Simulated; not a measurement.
Start of a relaxation of ZrO2-1T monolayer:

```yaml
crystal:
  lattice:
    - [3.26000, 0.00000, 0.00000]
    - [-1.63000, 2.82324, 0.00000]
    - [0.00000, 0.00000, 20.42800]
  atoms:
    - { symbol: O, position: [0.66667, 0.33333, 0.44058] }
    - { symbol: Zr, position: [0.00000, 0.00000, 0.50000] }
    - { symbol: O, position: [0.33333, 0.66667, 0.55942] }
```

The numbers are results of PBE+D3(BJ) (plane waves to 420 eV, PAW), not measurements. Spin–orbit coupling is left out. Its k-point mesh 12×12×1, Fermi–Dirac width 0.01 eV.

Held fixed: cell quantities c, alpha, beta; free forces relaxed under 0.01 eV/Å.

**Question.** What does it relax into, and how much energy is released?

**Answer.** The energy falls by 0.892 eV, and the end has space group P-3m1, which the start had and the run cannot lower.

```yaml
crystal:
  lattice:
    - [3.26596, 0.00000, 0.00000]
    - [-1.63298, 2.82841, 0.00000]
    - [0.00000, 0.00000, 20.42800]
  atoms:
    - { symbol: O, position: [0.66667, 0.33333, 0.45262] }
    - { symbol: Zr, position: [0.00000, 0.00000, 0.50000] }
    - { symbol: O, position: [0.33333, 0.66667, 0.54738] }
```
